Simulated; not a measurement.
Starting structure for a constructed model of the (000-1) surface of wurtzite AlN, N-terminated, 2x2 Mg adatom at T4 (bottom of the slab: 3 H on 4 bottom sites).

```xyz
44
Lattice="6.2605 0.0000 0.0000 -3.1303 5.4218 0.0000 0.0000 0.0000 30.5000" Properties=species:S:1:pos:R:3 pbc="T T T"
Al     1.5651     0.9036     9.6618
Al     4.6954     0.9036     9.6618
Al     0.0000     3.6145     9.6618
Al     3.1303     3.6145     9.6618
N      0.0000     1.8073    10.2563
N      3.1303     1.8073    10.2563
N     -1.5651     4.5181    10.2563
N      1.5651     4.5181    10.2563
Al     0.0000     1.8073    12.1709
Al     3.1303     1.8073    12.1709
Al    -1.5651     4.5181    12.1709
Al     1.5651     4.5181    12.1709
N      1.5651     0.9036    12.7654
N      4.6954     0.9036    12.7654
N      0.0000     3.6145    12.7654
N      3.1303     3.6145    12.7654
Al     1.5651     0.9036    14.6800
Al     4.6954     0.9036    14.6800
Al     0.0000     3.6145    14.6800
Al     3.1303     3.6145    14.6800
N      0.0000     1.8073    15.2745
N      3.1303     1.8073    15.2745
N     -1.5651     4.5181    15.2745
N      1.5651     4.5181    15.2745
Al     0.0000     1.8073    17.1891
Al     3.1303     1.8073    17.1891
Al    -1.5651     4.5181    17.1891
Al     1.5651     4.5181    17.1891
N      1.5651     0.9036    17.7836
N      4.6954     0.9036    17.7836
N      0.0000     3.6145    17.7836
N      3.1303     3.6145    17.7836
Al     1.5651     0.9036    19.6982
Al     4.6954     0.9036    19.6982
Al     0.0000     3.6145    19.6982
Al     3.1303     3.6145    19.6982
N      0.0000     1.8073    20.2926
N      3.1303     1.8073    20.2926
N     -1.5651     4.5181    20.2926
N      1.5651     4.5181    20.2926
H      1.5651     0.9036     8.0818
H      4.6954     0.9036     8.0818
H      0.0000     3.6145     8.0818
Mg     1.5651     0.9036    22.4182
```

These are PBE (plane waves to 420 eV, PAW) values and carry that method's errors.

Set-up: 44 atoms, 14.3 Å thick at the start with caps and adatoms; mesh 4x4x1; 0.025 eV smearing; dipole correction on; 8 atoms held, the rest relaxed; start symmetry kept, larger cells not searched; spin-polarised, no spin-orbit, no U. Held atoms (counted from 1): 9, 10, 11, 12, 13, 14, 15, 16.

### Question
Which atoms move most when this structure relaxes, how far, and what energy is gained?

### Answer
the energy falls by 2.66 eV; 3 Mg–N bonds formed. It is one candidate, not shown to be the stable structure of the face. Moves over a fifth of the largest (Å, atoms counted from 1):

```json
[
 {"atom": "Mg44", "Δx": "0.00", "Δy": "0.00", "Δz": "-0.75"},
 {"atom": "Al4", "Δx": "0.00", "Δy": "0.00", "Δz": "0.31"},
 {"atom": "Al33", "Δx": "0.00", "Δy": "0.00", "Δz": "-0.29"},
 {"atom": "N29", "Δx": "0.00", "Δy": "0.00", "Δz": "-0.18"},
 {"atom": "N40", "Δx": "0.00", "Δy": "0.00", "Δz": "-0.16"}
]
```

Path of the relaxation:

```json
[
 {"step": "1", "E − E_final (eV)": "2.663"},
 {"step": "2", "E − E_final (eV)": "1.546"},
 {"step": "3", "E − E_final (eV)": "0.693"},
 {"step": "4", "E − E_final (eV)": "0.155"},
 {"step": "5", "E − E_final (eV)": "0.016"},
 {"step": "6", "E − E_final (eV)": "0.000"},
 {"step": "7", "E − E_final (eV)": "0.000"}
]
```
